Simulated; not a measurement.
**Effect of biaxial strain −2.50 %, plane normal [111], relaxed out of plane on ZnS**

Take ZnS in the zinc blende structure (space group F-43m, No. 216; a = 5.389 Å) as the base. Axes: x, y, z lie along the cube axes.

Now apply this change: biaxial strain −2.50 %, plane normal [111], relaxed out of plane (Cartesian); in-plane vectors clamped, the third vector and the atoms free.

Method: Kohn–Sham DFT with the r2SCAN functional, run with PAW and 500 eV plane waves, no spin-orbit coupling. Settings: 11×11×11 k-points, 0.05 eV Fermi–Dirac smearing.

```tsv
quantity	base	changed	shift
space group	F-43m (No. 216)	R3m (No. 160)	–
shortest interatomic distance	4.410 bohr	4.353 bohr	-0.057 bohr
energy relative to the base (free energy F)	0 meV/atom	+13 meV/atom	+13 meV/atom
pressure (mean of the normal stresses, compression positive)	0.00 GPa	2.90 GPa	+2.90 GPa
band gap	2.70 eV	2.73 eV	+0.03 eV
gap character	direct at Γ	direct at Γ	–
electron mass	0.19 mₑ (at Γ)	0.17 mₑ along the plane normal [111], 0.22 mₑ in the plane (at Γ)	–
valence-band top at Γ (three highest levels, from the VBM)	0.00, 0.00, 0.00 eV	0.00, 0.00, -0.26 eV	–
valley order (the lowest conduction-band minima on the path, energy above the VBM, named in the base's zone)	Γ 2.70 eV; X along ⟨100⟩ 3.71 eV; L along ⟨111⟩ 3.82 eV	Γ 2.73 eV; X along [100] 3.47 eV; L along [1-11] 3.68 eV; L along [111] 4.17 eV	–
out-of-plane strain	–	+1.61 %	–
ratio −ε⊥/ε∥	–	0.64	–
```

Effective masses come from finite differences of ±0.01 Å⁻¹. Whether these cells are dynamically stable was not tested.
